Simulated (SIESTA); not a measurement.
Input and output of a self-consistent single point for InCuS2 (I-42d, 8 atoms in the cell) (SIESTA).

Level of theory: LDA PW92, numerical atomic orbitals DZP, PseudoDojo LDA standard norm-conserving potentials (rewritten from UPF to PSML) (SIESTA 5.4.2).

```xyz
8
Lattice="-2.7481 2.7481 5.5386 2.7481 -2.7481 5.5386 2.7481 2.7481 -5.5386" Properties=species:S:1:pos:R:3 pbc="T T T"
In     0.0000     0.0000     5.5386
In     2.7481     0.0000     2.7693
Cu     0.0000     2.7481     2.7693
Cu     0.0000     0.0000     0.0000
S      1.5323     1.3740     6.9233
S      4.1221     1.2157    -1.3847
S      1.2157     1.3740     1.3847
S     -1.3740     1.5323     4.1540
```

Reference input (self-consistent single point, DFT, GGA PBE, numerical atomic orbitals DZP, PseudoDojo PBE standard norm-conserving potentials (rewritten from UPF to PSML)): XC.functional = GGA; XC.authors = PBE; potentials = PseudoDojo PBE standard; PAO.BasisSize = DZP; PAO.EnergyShift = 0.01 Ry; MeshCutoff = 400 Ry; kgrid.MonkhorstPack = 5 5 5; OccupationFunction = MP; OccupationMPOrder = 0; ElectronicTemperature = 2320.9 K; MaxSCFIterations = 150; SCF.Mixer.Method = Pulay. This run's input differs from it in these lines:

```diff
@@ -1,2 +1,2 @@
-# files in the folder: In.psml Cu.psml S.psml (PseudoDojo PBE standard)
+# files in the folder: In.psml Cu.psml S.psml (PseudoDojo LDA standard)
 SystemName  InCuS2
@@ -29,4 +29,4 @@
 
-XC.functional                GGA
-XC.authors                   PBE
+XC.functional                LDA
+XC.authors                   PW92
 PAO.BasisSize                DZP
```

Log, with long lists cut:

```
        iscf     Eharris(eV)        E_KS(eV)     FreeEng(eV)     dDmax    Ef(eV) dHmax(eV)
   scf:    1   -13189.552597   -14485.025898   -14485.215259  1.297370  0.803044126.233403
   scf:    2   -14774.378132   -15068.275609   -15068.275609  2.048003 -3.905252 41.895832
   scf:    3   -15120.109401   -15095.988676   -15095.988676  0.280856 -4.038752 27.864887
   scf:    4   -15129.104525   -15117.765752   -15117.765862  0.509039 -3.671053  4.470512
   scf:    5   -15118.123168   -15118.461076   -15118.464269  0.099200 -3.414068  1.933148
   [... 5 lines left out ...]
   scf:   11   -15118.596785   -15118.595849   -15118.598140  0.002794 -3.529557  0.040649
   scf:   12   -15118.595979   -15118.595934   -15118.598193  0.000559 -3.531670  0.000907
   scf:   13   -15118.595936   -15118.595935   -15118.598193  0.000028 -3.531934  0.001757
   scf:   14   -15118.595932   -15118.595934   -15118.598193  0.000025 -3.531843  0.000026
SCF Convergence by DM+H criterion
max |DM_out - DM_in|         :     0.0000253541
max |H_out - H_in|      (eV) :     0.0000264278
SCF cycle converged after 14 iterations

Using DM_out to compute the final energy and forces

siesta: E_KS(eV) =           -15118.5959

siesta: E_KS - E_eggbox =    -15118.5959

siesta: Atomic forces (eV/Ang):
     1    0.000233    0.000045    0.000438
     2    0.000045    0.000233    0.000438
     3    0.000035   -0.000068   -0.000357
     4   -0.000067    0.000035   -0.000358
     5    0.242535    0.000424   -0.000122
     6   -0.000277   -0.241972   -0.000410
     7   -0.241972   -0.000277   -0.000410
     8    0.000424    0.242535   -0.000122
   Tot    0.000954    0.000954   -0.000902
   Max    0.242535
   Res    0.098900    sqrt( Sum f_i^2 / 3N )
   Max    0.242535    constrained

   [... lines left out ...]
siesta: FreeEng =    -15118.598193
   [... lines left out ...]
siesta:     0.020226    0.000025   -0.000006
siesta:     0.000025    0.020226   -0.000006
siesta:    -0.000006   -0.000006    0.018341

siesta: Cell volume =        167.305949 Ang**3

siesta: Pressure (static):
siesta:                Solid            Molecule  Units
siesta:          -0.00021345         -0.00021682  Ry/Bohr**3
siesta:          -0.01959793         -0.01990709  eV/Ang**3
siesta:         -31.39933837        -31.89467163  kBar
```

The run converged in 14 iterations. Against the reference run the pressure goes from 3.20 to -3.14 GPa, the largest force goes from 0.190 to 0.243 eV/Å and the gap on the mesh goes from 0.380 to 0.281 eV.

The starting cell comes from a database of computed structures (which also holds hypothetical and non-ambient phases and stackings), without a prior relaxation at this level. Its lattice was rescaled by a random factor within 2.5 % of one. Spin polarisation is off. Values carry the incompleteness of an atom-centred basis. With a pressure of about -3 GPa the cell is away from its equilibrium volume at this level.

Cost on one core of a shared machine: roughly 70 s.
